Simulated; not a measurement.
Si on the 1x1 (111) surface of fcc Ag, one in a 2x2 cell, energies for each (29.8 Å²). Energies are against bulk silicon (per atom), not a free Si atom, without zero-point or thermal terms; each row is named by its start.

All values below come from PBE (plane waves to 420 eV, PAW).

Model: 17-atom slab, 7.1 Å thick at the start under the adsorbate (thin: gaps and levels are the slab's own), 6x6x1 mesh, Fermi-Dirac 0.1 eV, dipole correction, 8 atoms held, the rest relaxed; each run with such symmetry as its start has; spin-polarised, no spin-orbit, no U, no dispersion correction.

A negative adsorption energy means that the adsorbate is more stable on the surface than in its reference. Starts that drift may end in the same place. Heights count from the host atoms within 0.3 Å of the top one.

| starting site | E_ads (eV) | height (Å) | nearest host atom (Å) | bonded to | Δ work function (eV) | lateral drift (Å) | moment (μB) |
|---|---|---|---|---|---|---|---|
| top Ag | 2.17 | 1.83 | Ag 2.31 | Ag | 0.21 | 0.0 | 0.0 |
| hollow Ag-Ag-Ag over Ag at depth 2.4 Å | 1.44 | 1.70 | Ag 2.46 | 3 Ag | 0.34 | 0.0 | 0.0 |
| hollow Ag-Ag-Ag over Ag at depth 4.7 Å | 1.38 | 1.69 | Ag 2.46 | 3 Ag | 0.34 | 0.0 | 0.0 |
| bridge Ag-Ag (span 2.9 Å) | 1.38 | 1.69 | Ag 2.46 | 3 Ag | 0.34 | 0.8 | 0.0 |
